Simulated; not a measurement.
Defect: interstitial Zn in zinc-blende AlAs, charge state +2. The step: a direct jump of one Zn atom; the atom moves 2.45 Å along (0.24, 0.24, -0.26) of the unit cell; the moving atom starts with neighbours 2 Al at 2.94, Al at 2.95, 3 Al at 2.97; 3 As at 2.52, As at 2.53 Å and ends with Al at 2.65, 3 Al at 2.66; 3 As at 2.82, 3 As at 2.87 Å. DFT values are from the program (plane-wave PAW, 420 eV unless said) in a cell of 64 host sites, spin-restricted, static, with no finite-size correction. The charge state is imposed; whether it is stable for some Fermi level was not computed. Sites that were not tried may lie lower. For the PBE band: the saddle point's order was not checked, and it lies on a symmetry element of the cell, where a band can be held.

```tsv
Level	Forward barrier (eV)	Cost of the band or of the saddle's single point
CHGNet universal potential (has no charge state), its own band	0.09	-
PBE, one k-point at (0.250, 0.250, 0.250), band relaxed	0.49	around 9 core-minutes (rough)
PBE, a 2×2×2 k-point mesh shifted by half a step, same geometries	0.51	around 120 core-seconds (rough)
r2SCAN at 500 eV, one k-point at (0.250, 0.250, 0.250), same geometries	…	around 70 core-seconds (rough)
```

### Question
Complete the blanks.

### Answer

- r2SCAN at 500 eV, one k-point at (0.250, 0.250, 0.250), same geometries, Forward barrier (eV): 0.57

The program is a first-principles code.
